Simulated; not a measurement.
```xyz
16
Lattice="6.0171 0.0000 0.0000 0.0000 6.0171 0.0000 0.0000 0.0000 11.6524" Properties=species:S:1:pos:R:3 pbc="T T T"
Ag     0.0000     0.0000     0.0820
Ag     3.0085     3.0085     5.7442
Cu     0.0000     3.0085     2.9131
Ag     3.0085     0.0000     8.7393
Zn     3.0085     0.0000     2.9131
Zn     0.0000     3.0085     8.7393
Sn     0.0000     0.0000     5.7706
Sn     3.0085     3.0085     0.0556
Se     1.5143     4.4673     1.6287
Se     4.5937     1.5476     7.3023
Se     1.4587     1.4942     4.1975
Se     4.5561     4.4319    10.1763
Se     1.4233     4.4695     7.3023
Se     4.5028     1.5498     1.6287
Se     1.4610     1.5852    10.1763
Se     4.5583     4.5228     4.1975
```

The mixing enthalpy is taken against the end members in the kesterite type (which need not be the stable form of Cu2SnZnSe4 and Ag2SnZnSe4), relaxed in the same cell and mesh.

The numbers are results of PBE (plane waves to 420 eV, PAW), not measurements. No spin–orbit coupling. Its k-point mesh 4×4×2, Fermi–Dirac width 0.01 eV.

Task: Give the composition and order of this alloy cell, and its volume, bond lengths, mixing enthalpy and gap.

Result: A 16-atom cell of (Cu,Ag)2ZnSnSe4 started in the kesterite structure, site fractions Cu 0.250, Ag 0.750, short-range order -0.33 in the first shell of the mixed sites (0 is random, a negative value favours unlike neighbours), space group P-4 at the end, an ordered arrangement that its symmetry holds.
The volume per atom is 26.37 Å³ and the Ag–Se bonds is 2.654 Å on average, from 2.641 to 2.662 (12). The Se–Zn bonds comes out as 2.501 Å on average, from 2.495 to 2.507 (8), the Se–Sn bonds is 2.608 Å on average, from 2.601 to 2.614 (8) and the Cu–Se bonds is 2.464 Å on average, from 2.464 to 2.464 (4). The mixing enthalpy per site of the mixed sublattice is 19 meV. The departure of the mean lattice parameter from Vegard's line is under 0.15 %, inside the noise of the relaxations and the PBE gap over the mesh and listed points off it comes out as 0.10 eV. This isn't the usual semiconductor gap: PBE inverts the bands at Γ, where the s-like state of Sn and Se that should form the conduction-band edge lies among the filled states. The true gap is far larger.
